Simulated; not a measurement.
Starting structure for the (101) surface of rutile SnO2 in its 1x1 cell (cut with top plane 2 O, bottom plane 2 O), outermost plane spacing 0.82 Å in the ideal cut.

```
CELL_PARAMETERS angstrom
      4.82742     0.00000     0.00000
      0.00000     5.81303     0.00000
      0.00000     0.00000    28.50000
ATOMIC_POSITIONS crystal
  O  0.69342 0.52179 0.28234
  O  0.80658 0.02179 0.28234
  Sn 0.00000 0.31036 0.31127
  Sn 0.50000 0.81036 0.31127
  O  0.19342 0.59892 0.34020
  O  0.30658 0.09892 0.34020
  O  0.69342 0.83214 0.37671
  O  0.80658 0.33214 0.37671
  Sn 0.00000 0.62071 0.40564
  Sn 0.50000 0.12071 0.40564
  O  0.19342 0.90928 0.43457
  O  0.30658 0.40928 0.43457
  O  0.69342 0.14250 0.47107
  O  0.80658 0.64250 0.47107
  Sn 0.00000 0.93107 0.50000
  Sn 0.50000 0.43107 0.50000
  O  0.19342 0.21964 0.52893
  O  0.30658 0.71964 0.52893
  O  0.69342 0.45286 0.56543
  O  0.80658 0.95286 0.56543
  Sn 0.00000 0.24142 0.59436
  Sn 0.50000 0.74142 0.59436
  O  0.19342 0.52999 0.62329
  O  0.30658 0.02999 0.62329
  O  0.69342 0.76321 0.65980
  O  0.80658 0.26321 0.65980
  Sn 0.00000 0.55178 0.68873
  Sn 0.50000 0.05178 0.68873
  O  0.19342 0.84035 0.71766
  O  0.30658 0.34035 0.71766
```

All values below come from PBE (plane waves to 420 eV, PAW).

Slab: 30 atoms, O20Sn10, 12.4 Å thick at the start; k 5x5x1, smearing 0.025 eV, dipole-corrected; all atoms relaxed; symmetry of the start imposed; no spin, no spin-orbit, no U.

Problem. Which atoms move most when this structure relaxes, how far, and what energy is gained?

Solution. the energy falls by 1.26 eV. Moves over a fifth of the largest (Å, atoms counted from 1):

```json
[
 {"atom": "Sn3", "Δx": "-0.20", "Δy": "-0.06", "Δz": "0.04"},
 {"atom": "Sn4", "Δx": "0.20", "Δy": "-0.06", "Δz": "0.04"},
 {"atom": "Sn27", "Δx": "0.20", "Δy": "0.06", "Δz": "-0.04"},
 {"atom": "Sn28", "Δx": "-0.20", "Δy": "0.06", "Δz": "-0.04"},
 {"atom": "O5", "Δx": "-0.02", "Δy": "-0.02", "Δz": "-0.09"},
 {"atom": "O6", "Δx": "0.02", "Δy": "-0.02", "Δz": "-0.09"},
 {"atom": "O25", "Δx": "-0.02", "Δy": "0.02", "Δz": "0.09"},
 {"atom": "O26", "Δx": "0.02", "Δy": "0.02", "Δz": "0.09"},
 {"atom": "O7", "Δx": "0.00", "Δy": "-0.02", "Δz": "0.08"},
 {"atom": "O8", "Δx": "0.00", "Δy": "-0.02", "Δz": "0.08"},
 {"atom": "O23", "Δx": "0.00", "Δy": "0.02", "Δz": "-0.08"},
 {"atom": "O24", "Δx": "0.00", "Δy": "0.02", "Δz": "-0.08"},
 {"atom": "O1", "Δx": "-0.05", "Δy": "-0.03", "Δz": "-0.04"},
 {"atom": "O2", "Δx": "0.05", "Δy": "-0.03", "Δz": "-0.04"},
 {"atom": "O29", "Δx": "-0.05", "Δy": "0.03", "Δz": "0.04"},
 {"atom": "O30", "Δx": "0.05", "Δy": "0.03", "Δz": "0.04"},
 {"atom": "O13", "Δx": "-0.03", "Δy": "-0.02", "Δz": "0.01"},
 {"atom": "O14", "Δx": "0.03", "Δy": "-0.02", "Δz": "0.01"},
 {"atom": "O17", "Δx": "-0.03", "Δy": "0.02", "Δz": "-0.01"},
 {"atom": "O18", "Δx": "0.03", "Δy": "0.02", "Δz": "-0.01"}
]
```

Path of the relaxation:

```
step  E − E_final (eV)  largest force component (eV/Å)
----  ----------------  ------------------------------
1                1.259                           2.594
2                0.212                           0.695
3                0.030                           0.193
5                0.002                           0.043
7                0.000                           0.007
```
